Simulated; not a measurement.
Consider this model of liquid or glassy (it is in mid-quench) germanium (Ge₄₈). The frame is taken from the quench, at a set temperature of 630 K (mean kinetic temperature of the ramp that ends there 655 K), run with the CHGNet potential and a short-range wall. The volume is set by the preparation, not predicted. It is a model cell: composition and starting density were chosen by hand, and all elements were melted together. Levels lie close to the Fermi energy in this frame, and no moments were tried. The stretch lasted under a few ps.

```xyz
48
Lattice="10.5816 0.0000 0.0000 0.0000 10.5816 0.0000 0.0000 0.0000 10.5816" Properties=species:S:1:pos:R:3 pbc="T T T"
Ge     3.5863     2.9292     4.7167
Ge     1.4229     2.9623     5.8596
Ge     6.5747     0.8664     0.4967
Ge     6.1015     0.9767     3.2655
Ge     8.5255     9.3185     0.7552
Ge     8.6807     5.2789     0.2362
Ge     5.8015     3.7413    10.5450
Ge     1.9600     5.8086     2.5149
Ge     0.4593     7.7927    10.2636
Ge     3.4144     0.3464     2.7940
Ge     2.4450     4.0988     0.3944
Ge     9.3552     6.4559     8.1318
Ge     4.8699     1.1698     6.3490
Ge     3.1465     1.5469     8.2618
Ge     6.0017     3.3041     6.7032
Ge    10.4764     3.5852     9.6790
Ge     4.0745     0.2058     0.0017
Ge     4.7046     8.8540     8.7651
Ge     8.9310     3.3497     1.7231
Ge    10.5151     7.8309     6.1231
Ge     5.3455     9.3450     4.0377
Ge     8.3843     9.3499     6.6281
Ge     8.7465     4.7509     4.2263
Ge     9.8784     0.1220     8.4345
Ge     6.4288     6.5517     0.8030
Ge     2.8410     6.3217     9.7348
Ge     1.3770     0.1189     1.4334
Ge     8.4015    10.0016     3.2106
Ge     7.4262     2.6652     9.3017
Ge     3.8890     7.9421     6.2429
Ge     8.3308     4.3426     6.6636
Ge     8.4306     1.6386     6.9673
Ge    10.0775     1.3169     0.0304
Ge     4.6474     5.4750     6.6192
Ge     5.6975     6.7794     4.5830
Ge     9.3690     1.9905     4.2689
Ge     0.8028     4.2734     3.8212
Ge     1.9154     9.1410     4.4704
Ge     5.5338     6.4842     8.9700
Ge     2.5131     3.9126     7.9986
Ge     8.2817     7.7287     4.3361
Ge     7.4001     8.2712     8.7667
Ge     5.3972     8.8848     1.4586
Ge     1.3496     0.3563     6.8574
Ge     0.6878     8.2035     2.1220
Ge     1.9256     8.4369     8.0988
Ge     6.2682     3.5515     2.5300
Ge     4.4531     4.9893     3.3383
```

All values below come from PBE, scalar-relativistic without spin-orbit coupling (plane waves to 420 eV, PAW). Sampling: one k-point at (1/4, 1/4, 1/4); Fermi-Dirac width 0.1 eV; no spin polarisation. One k-point is coarse where levels lie close to the Fermi energy, as here: forces can move by some tenths of an eV/Å on a denser mesh.

What static pressure (without the ions' kinetic part) does the frame have on this sampling and cutoff?

-1.47 GPa

Give the forces on the atoms.


```csv
atom,Fx,Fy,Fz
Ge1,0.81,-0.26,-0.27
Ge2,-0.84,-0.49,0.56
Ge3,-0.06,-0.32,0.18
Ge4,0.53,1.27,-0.40
Ge5,-0.15,0.05,-1.00
Ge6,0.03,0.51,-0.89
Ge7,-1.36,1.26,1.10
Ge8,1.10,0.90,-1.13
Ge9,-0.33,-0.19,-0.63
Ge10,0.40,0.56,0.99
Ge11,-0.04,0.14,0.01
Ge12,-0.12,0.08,0.24
Ge13,0.21,-0.55,-0.08
Ge14,0.39,-0.45,0.21
Ge15,0.23,0.25,0.41
Ge16,0.57,0.63,-0.43
Ge17,-0.09,-0.35,-0.43
Ge18,-0.28,0.62,0.06
Ge19,0.34,-0.95,1.17
Ge20,-0.04,0.16,-0.14
Ge21,-0.50,-0.66,0.35
Ge22,0.10,0.00,-0.01
Ge23,0.01,0.41,-0.50
Ge24,0.07,-0.23,-0.53
Ge25,-0.05,-0.08,0.03
Ge26,0.12,-0.30,-0.45
Ge27,-0.47,-0.36,-0.76
Ge28,-0.01,0.58,0.25
Ge29,1.29,-0.76,-0.95
Ge30,-0.24,0.63,-0.40
Ge31,0.33,0.03,0.10
Ge32,-0.04,0.13,-0.27
Ge33,-0.16,-0.53,0.93
Ge34,-0.09,-0.20,0.40
Ge35,0.48,-0.04,0.23
Ge36,0.00,-0.01,-0.14
Ge37,-1.59,-0.97,0.42
Ge38,0.14,0.01,0.83
Ge39,-0.47,-0.78,-0.03
Ge40,-0.32,0.94,0.45
Ge41,0.17,-0.62,0.38
Ge42,0.33,0.27,0.40
Ge43,0.12,-0.08,-0.25
Ge44,-0.06,-0.06,-0.52
Ge45,0.13,0.18,0.58
Ge46,-0.23,-0.04,0.05
Ge47,0.63,-0.45,-0.13
Ge48,-1.00,0.14,0.03
```
(forces in eV/Å)
